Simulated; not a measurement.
A 95-atom cell of Si vacancy + N on the C site in 2H silicon carbide, charge −2, off equilibrium (a step of a relaxation). Level of theory: PBE, PAW (plane waves to 420 eV). 2×2×2 shifted k-points, spin-polarised from a moment of 1 μB. The relaxation began from the geometry relaxed at the charge before, with small random moves.

```
95
Lattice="9.277 0.000 0.000 0.000 10.712 0.000 0.000 0.000 10.148" Properties=species:S:1:pos:R:3 pbc="T T T"
Si    -0.004     3.516     2.489
Si     1.514     0.890     2.512
Si     1.520     4.416    -0.025
N     -0.008     1.761     2.128
C     -0.004     3.562     4.428
C      1.547     0.895     4.433
C      1.533     4.437     1.876
Si    -0.001     1.788     5.044
Si    -0.003     3.541     7.636
Si     1.539     0.884     7.614
Si     1.543     4.454     5.064
C     -0.002     1.790     6.960
C     -0.007     3.660     9.477
C      1.624     0.837     9.464
C      1.547     4.450     6.963
Si    -0.002     7.120    -0.014
Si     0.002     8.914     2.531
Si     1.537     6.231     2.526
Si     1.518     9.833    -0.006
C     -0.002     7.135     1.897
C     -0.003     8.915     4.433
C      1.543     6.242     4.435
C      1.518     9.848     1.901
Si    -0.001     7.134     5.082
Si    -0.002     8.925     7.610
Si     1.542     6.223     7.629
Si     1.544     9.804     5.077
C     -0.001     7.131     6.989
C      0.000     8.903     9.530
C      1.563     6.253     9.528
C      1.541     9.821     6.979
Si     3.038     1.778    -0.013
Si     3.104     3.568     2.541
Si     4.637     0.891     2.520
Si     4.636     4.442    -0.017
C      3.073     1.775     1.897
C      3.099     3.565     4.428
C      4.638     0.886     4.424
C      4.633     4.460     1.896
Si     3.092     1.780     5.064
Si     3.079     3.556     7.613
Si     4.635     0.903     7.627
Si     4.641     4.455     5.082
C      3.089     1.781     6.960
C      3.081     3.586     9.511
C      4.623     0.925     9.529
C      4.636     4.454     6.988
Si     3.105     7.138    -0.002
Si     3.089     8.936     2.532
Si     4.636     6.247     2.541
Si     4.634     9.847    -0.011
C      3.084     7.139     1.906
C      3.090     8.923     4.442
C      4.636     6.241     4.444
C      4.638     9.818     1.899
Si     3.087     7.133     5.080
Si     3.083     8.931     7.631
Si     4.635     6.243     7.618
Si     4.643     9.816     5.080
C      3.089     7.142     6.991
C      3.102     8.921     9.535
C      4.639     6.228     9.525
C      4.638     9.823     6.989
Si     6.247     1.796    -0.004
Si     6.167     3.581     2.534
Si     7.761     0.901     2.492
Si     7.753     4.437    -0.014
C      6.200     1.782     1.880
C      6.178     3.569     4.428
C      7.718     0.883     4.439
C      7.738     4.449     1.874
Si     6.188     1.782     5.068
Si     6.190     3.560     7.612
Si     7.735     0.908     7.619
Si     7.728     4.458     5.069
C      6.191     1.785     6.970
C      6.184     3.577     9.523
C      7.629     0.826     9.469
C      7.730     4.451     6.965
Si     6.168     7.139     0.002
Si     6.194     8.936     2.526
Si     7.738     6.228     2.529
Si     7.731     9.848    -0.025
C      6.185     7.137     1.905
C      6.182     8.921     4.436
C      7.730     6.238     4.434
C      7.727     9.836     1.892
Si     6.188     7.138     5.084
Si     6.192     8.934     7.624
Si     7.732     6.224     7.629
Si     7.726     9.819     5.065
C      6.188     7.139     6.990
C      6.165     8.916     9.530
C      7.709     6.242     9.534
C      7.731     9.808     6.965
```

### Question
Which atoms (counted from 1) feel the largest forces, and how much energy is released by the end of this relaxation?

### Answer

```json
[
 {"atom": "Si9", "Fx": "0.06", "Fy": "0.32", "Fz": "0.85", "size (eV/Å)": "0.91"},
 {"atom": "Si67", "Fx": "0.59", "Fy": "-0.33", "Fz": "-0.57", "size (eV/Å)": "0.89"},
 {"atom": "Si10", "Fx": "-0.17", "Fy": "0.39", "Fz": "0.73", "size (eV/Å)": "0.85"},
 {"atom": "Si74", "Fx": "0.16", "Fy": "-0.32", "Fz": "0.76", "size (eV/Å)": "0.84"},
 {"atom": "Si19", "Fx": "0.25", "Fy": "0.68", "Fz": "-0.42", "size (eV/Å)": "0.83"}
]
```
Relaxation lowers the energy by 0.26 eV.
